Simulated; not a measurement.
## HfSiO4 (I4_1/amd): the defect Ti_Hf

Level of theory: PBE, PAW (plane waves to 420 eV). The supercell holds 96 host sites (1×1×2 repeats of a cell of 48 atoms), with a 2×2×2 shifted k-point sampling for the final energies. Site at the start: the Hf site. Finite-size correction: monopole term and site-potential alignment. Dielectric constants: PBE linear response of the host. Host gap at this level: 5.31 eV. These values are not converged in cell size to better than tenths of an eV. Levels are measured in PBE's own, too narrow, gap. Spin–orbit coupling is left out, which matters for these heavy elements, and no Hubbard U is applied to the open shells. Each state is the lowest found from its start.

Charges with a result: +1, 0, −1. Others weren't obtained, and one of them could lie lower, also by skipping a charge.

```json
[
 {"charge": "+1†", "moment (μB)": "1.0", "largest move off a lattice site (Å)": "0.07", "image correction with alignment (eV)": "-0.14"},
 {"charge": "0", "moment (μB)": "not spin-polarised", "largest move off a lattice site (Å)": "0.07", "image correction with alignment (eV)": "0.00"},
 {"charge": "−1", "moment (μB)": "1.0", "largest move off a lattice site (Å)": "0.04", "image correction with alignment (eV)": "0.36"}
]
```

† Not settled in this cell, so no level is given: charge +1: a level filled in part, carriers not clearly localised, level within 0.1 eV of a band edge or past it.

Transition levels above the valence-band maximum: ε(0/−1) = 3.20 eV. With a charge missing or unsettled, these needn't be thermodynamic levels.

Flagged in the runs: a host whose relaxation on this sampling wasn't shown to rest.

All states together cost roughly 4 core-hours.
